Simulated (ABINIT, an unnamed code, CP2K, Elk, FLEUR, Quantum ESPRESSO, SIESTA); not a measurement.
## Code comparison for CaBr2 (Pnnm, 6 atoms in the cell)

Self-consistent single point.

```yaml
crystal:
  lattice:
    - [6.65497, 0.00000, 0.00000]
    - [0.00000, 6.90553, 0.00000]
    - [0.00000, 0.00000, 4.36577]
  atoms:
    - { symbol: Ca, position: [0.00000, 0.00000, 0.00000] }
    - { symbol: Ca, position: [0.50000, 0.50000, 0.50000] }
    - { symbol: Br, position: [0.27545, 0.32747, 0.00000] }
    - { symbol: Br, position: [0.72455, 0.67253, 0.00000] }
    - { symbol: Br, position: [0.77545, 0.17253, 0.50000] }
    - { symbol: Br, position: [0.22455, 0.82747, 0.50000] }
```

Shared settings, as the unnamed code writes them: kpoints.mp_grid.grid = 2 2 3; scf.occupations.method = fixed. Potentials and cutoffs stand in the table.

```tsv
code	model	pressure (GPa)	largest force (eV/Å)	gap on the mesh (eV)	cutoff
CP2K	LDA (Pade form), GPW, DZVP-MOLOPT-SR-GTH basis, GTH-PADE potentials (GTH_POTENTIALS)	-2.07	0.083	4.255	grid 500 Ry
FLEUR	LDA (Perdew-Zunger), all-electron FLAPW (FLEUR), scalar-relativistic valence	–	–	4.311	Kmax 3.9 1/bohr
SIESTA	LDA PW92, numerical atomic orbitals TZP, PseudoDojo LDA standard norm-conserving potentials (rewritten from UPF to PSML)	0.12	0.091	3.936	grid 300 Ry
unnamed code	LDA (PW92), PAW files made with PBE	-2.45	0.088	4.263	default
Elk	LDA (PW92), all-electron FP-LAPW, Elk's shipped species files, LAPW+lo basis	–	–	4.278	rgkmax 7.5
ABINIT	LDA (PW92), norm-conserving pseudopotentials (PseudoDojo nc-sr-04 LDA standard)	-2.46	0.090	4.262	72 Ry
Quantum ESPRESSO	LDA (PZ), GBRV 1.5 ultrasoft (LDA) pseudopotentials	-2.47	0.088	4.258	40 Ry
```

A dash marks a value that a program does not give, or that is left out as unsure.

Gaps are read on the mesh.

The spread over the programs that give each value: pressure within 2.59 GPa; largest force within 0.008 eV/Å; gap on the mesh within 0.375 eV.

CP2K and SIESTA use small atom-centred bases, whose incompleteness enters pressures, forces and empty levels differently from a plane-wave cutoff. FLEUR and Elk treat all electrons, but the usual bases taken here (sphere radii, linearisation, local orbitals, empty states) were not tested for convergence, so the values are no reference for the others. The unnamed code's pressure is given at a fixed set of plane waves, as the other plane-wave codes print theirs. The same LDA comes in different parametrisations, which differ slightly. In the pressure, SIESTA (by 2.58) lies more than 1 GPa from the median of the plane-wave programs. In the gap, SIESTA (by 0.326) lies more than 0.12 eV from the median of the plane-wave programs. In the force vectors, SIESTA (by 0.141) lies more than 0.08 eV/Å from the median of the plane-wave programs.

The starting cell comes from a database of computed structures (which also holds hypothetical and non-ambient phases and stackings), without a prior relaxation at this level.

Keys are those of the unnamed code.
